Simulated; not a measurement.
Cubic perovskite RbZnF3 was calculated with PBE-D3(BJ) (plane waves, PAW).

Run with plane-wave cutoff 520 eV, 8×8×8 k mesh, Fermi–Dirac smearing 0.01 eV, scalar-relativistic PAW data made under PBE.

Properties against volume:

```tsv
V (Å³/atom)	P (GPa)	direct gap at Γ (eV)	smallest gap on the k mesh (eV)
13.489	5.16	5.538	3.960
13.776	3.24	5.366	3.894
14.063	1.52	5.201	3.830
14.350	0.00	5.042	3.768
14.637	-1.36	4.891	3.708
14.924	-2.58	4.745	3.650
15.211	-3.66	4.604	3.592
```

The fundamental gap (3.77 eV at the equilibrium volume, with added k points) lies elsewhere than Γ–Γ.

Spin–orbit coupling is not included.
